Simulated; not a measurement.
The slab is Si(111) 1x1 surface, 6 top atoms, 3 bilayers, bottom bilayer H-capped and fixed, every top atom capped by H; cell 11.5 x 6.6 Å; about 7 Å thick over the host's atoms, 18 atoms held. These are PBE-D3(BJ) (plane waves to 420 eV, PAW) values and carry that method's errors. Sampling: 1x2x1 k points. The slab states were run without spin polarisation. A thicker slab, a larger cell or a denser mesh can move such energies by a tenth of an eV or more. All energies are electronic energies at 0 K, without vibrations. Each state was relaxed from one prepared geometry.

One HF a cell is brought to the product of an earlier step (HF adds across Si-Si bond number 1 of a surface Si: F to it, H to its neighbour). Relaxed result near the molecule:

```
atom    x (Å)  y (Å)   z (Å)
------  -----  -----  ------
H(15)   1.843  3.347  11.041
Si(16)  3.784  6.802   9.460
Si(17)  5.755  4.104  10.094
Si(18)  5.765  1.052   8.617
Si(19)  3.813  4.544   8.840
Si(20)  5.754  1.059   6.308
H(30)   3.835  6.935  10.965
H(31)   5.763  5.233  11.090
Si(32)  7.728  0.155   9.501
Si(35)  7.683  4.557   8.822
F(p0)   5.775  2.810  11.088
H(p1)   5.744  2.549   8.756
F(q0)   3.189  5.050  12.575
H(q1)   3.493  5.779  12.060
```

**Question.** What is the adsorption energy against the free HF and the slab before, and how much of it is dispersion?

**Answer.** -0.16 eV (negative: bound); the D3 term gives -0.09 eV of it. Its closest contacts to the rest of the cell: H(q1)...H(30) 1.63 Å, H(q1)...H(31) 2.53 Å, F(q0)...H(30) 2.56 Å.
